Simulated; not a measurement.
BN under load (space group P6_3mc), PBE, rigid bands. Condition of this run: hydrostatic pressure of 9 GPa (compression positive) (the target of the relaxation). Band gap 5.14 eV, N_c = 1.39e19 cm⁻³ and N_v = 4.83e19 cm⁻³ at 300 K, conductivity masses along y (a = (2.52, 0.00, 0.00) Å; b = (-1.26, 2.18, 0.00) Å; c = (0.00, 0.00, 4.17) Å) of 0.508 mₑ (electrons) and 0.830 mₑ (holes). Take k_BT = 0.02585 eV.

### Question
What thermal injection velocity √(2k_BT/πm) limits a ballistic channel along the direction named?

### Answer
7.55e6 cm/s for electrons and 5.91e6 cm/s for holes, a ratio of √(m_h/m_e) = 1.28, for dilute carriers.

### Question
A film of it is 3 nm thick, with its normal along the direction named. Estimate the confinement energies in an infinite well.

### Answer
ħ²π²/(2m t²) = 0.376 eV·nm²/(m/mₑ × t²) gives 82.2 meV for electrons and 50.3 meV for holes, so the gap would widen to about 5.27 eV. Finite barriers and nonparabolic bands lower this, and with several valleys or bands the heaviest mass along the normal sets the lowest level, not this average.

### Question
Find the intrinsic carrier density and the intrinsic Fermi level.

### Answer
n_i = √(N_c N_v) exp(−E_g/2k_BT) = 2.59e19 × exp(−99.41) = 1.7e-24 cm⁻³. The level lies (k_BT/2) ln(N_v/N_c) = 16 meV from mid-gap (positive towards the conduction band). Each 0.1 eV added to the gap lowers n_i by a factor of 6.9.

Rigid bands with the computed gap; masses take one relaxation time for all states. Spin-orbit coupling is left out. Geometry: cell and atoms relaxed with PBEsol.
